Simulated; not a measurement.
Cell of (GaAs)1/(InAs)9 zinc blende (110) superlattice on GaAs (the substrate's cell is 0.1 % off cubic on its mesh, so the two in-plane strains differ), with its geometry taken from a PBE run:

```
CELL_PARAMETERS angstrom
      4.06417     0.00000     0.00000
      0.00000     5.74176     0.00000
      0.00000     0.00000    22.91720
ATOMIC_POSITIONS crystal
  Ga 0.00000 0.98690 0.00000
  As 0.50000 0.22514 0.00000
  In 0.50000 0.48589 0.09498
  As 0.00000 0.76530 0.09278
  In 0.00000 0.98772 0.19468
  As 0.50000 0.26655 0.19641
  In 0.50000 0.48894 0.29752
  As 0.00000 0.76729 0.29664
  In 0.00000 0.98808 0.39833
  As 0.50000 0.26640 0.39872
  In 0.50000 0.48867 0.50000
  As 0.00000 0.76698 0.50000
  In 0.00000 0.98808 0.60167
  As 0.50000 0.26640 0.60128
  In 0.50000 0.48894 0.70248
  As 0.00000 0.76729 0.70336
  In 0.00000 0.98772 0.80532
  As 0.50000 0.26655 0.80359
  In 0.50000 0.48589 0.90502
  As 0.00000 0.76530 0.90722
```

These are HSE06 (plane waves to 420 eV, PAW) values and carry that method's errors. Spin–orbit coupling is left out. Its k-point mesh 4×3×1, Fermi–Dirac width 0.01 eV. HSE06 ran on meshes of its own (4×3×1); its edges and gaps are taken over the mesh and over extra points off it, mostly where PBE has its edges.

Problem. Give the plane-averaged electrostatic potential energy of an electron along the normal (the smooth PAW potential), about its mean over the cell.

Solution. 
```
z (Å) | V (eV)
    0.000 | ########### -0.20
    0.143 | ########### -0.22
    0.430 | ############ -0.07
    0.573 | ############### 0.43
    0.716 | ################### 1.30
    1.003 | ########################### 2.91
    1.146 | ########################### 2.78
    1.289 | ###################### 1.89
    1.576 | ######### -0.66
    1.719 | ##### -1.54
    1.862 | ## -2.05
    2.148 |  -2.41
    2.292 |  -2.44
    2.435 | # -2.32
    2.721 | ######## -0.94
    2.865 | ############### 0.42
    3.008 | ###################### 1.90
    3.294 | ############################## 3.38
    3.438 | ############################# 3.18
    3.581 | ######################## 2.31
    3.867 | ########## -0.52
    4.011 | #### -1.59
    4.154 | # -2.19
    4.440 |  -2.42
    4.583 |  -2.35
    4.727 | # -2.17
    5.013 | ######## -0.96
    5.156 | ############## 0.24
    5.300 | ##################### 1.67
    5.586 | ############################## 3.44
    5.729 | ############################## 3.39
    5.873 | ########################## 2.70
    6.159 | ############ -0.02
    6.302 | ###### -1.17
    6.445 | ### -1.88
    6.732 |  -2.35
    6.875 |  -2.39
    7.018 | # -2.32
    7.305 | ###### -1.36
    7.448 | ########### -0.21
    7.591 | ################### 1.24
    7.878 | ############################# 3.31
    8.021 | ############################## 3.39
    8.164 | ########################### 2.86
    8.451 | ############# 0.21
    8.594 | ####### -1.05
    8.737 | ### -1.86
    9.024 |  -2.39
    9.167 |  -2.39
    9.310 | # -2.32
    9.597 | ##### -1.48
    9.740 | ########## -0.45
    9.883 | ################# 0.93
   10.170 | ############################# 3.22
   10.313 | ############################## 3.45
   10.456 | ############################ 3.08
   10.742 | ############### 0.58
   10.886 | ######### -0.75
   11.029 | #### -1.67
   11.315 |  -2.35
   11.459 |  -2.39
   11.745 | # -2.16
   11.888 | #### -1.67
   12.032 | ######### -0.75
   12.318 | ####################### 2.02
   12.461 | ############################ 3.08
   12.604 | ############################## 3.45
   12.891 | ######################## 2.33
   13.034 | ################# 0.93
   13.177 | ########## -0.45
   13.464 | ## -2.06
   13.607 | # -2.32
   13.750 |  -2.39
   14.037 | # -2.26
   14.180 | ### -1.86
   14.323 | ####### -1.05
   14.610 | ##################### 1.67
   14.753 | ########################### 2.86
   14.896 | ############################## 3.39
   15.183 | ########################## 2.57
   15.326 | ################### 1.24
   15.469 | ########### -0.21
   15.756 | ## -2.03
   15.899 | # -2.32
   16.042 |  -2.39
   16.329 | # -2.22
   16.472 | ### -1.88
   16.615 | ###### -1.17
   16.901 | #################### 1.41
   17.045 | ########################## 2.70
   17.188 | ############################## 3.39
   17.474 | ########################### 2.87
   17.618 | ##################### 1.67
   17.761 | ############## 0.24
   18.047 | #### -1.75
   18.191 | # -2.17
   18.334 |  -2.35
   18.620 |  -2.41
   18.763 | # -2.19
   18.907 | #### -1.59
   19.193 | ################# 0.91
   19.336 | ######################## 2.31
   19.480 | ############################# 3.18
   19.766 | ############################ 2.98
   19.909 | ###################### 1.90
   20.053 | ############### 0.42
   20.339 | ### -1.86
   20.482 | # -2.32
   20.625 |  -2.44
   20.912 | # -2.29
   21.055 | ## -2.05
   21.198 | ##### -1.54
   21.485 | ############### 0.58
   21.628 | ###################### 1.89
   21.771 | ########################### 2.78
   22.058 | ######################## 2.30
   22.201 | ################### 1.30
   22.344 | ############### 0.43
   22.631 | ########### -0.23
   22.774 | ########### -0.22
```
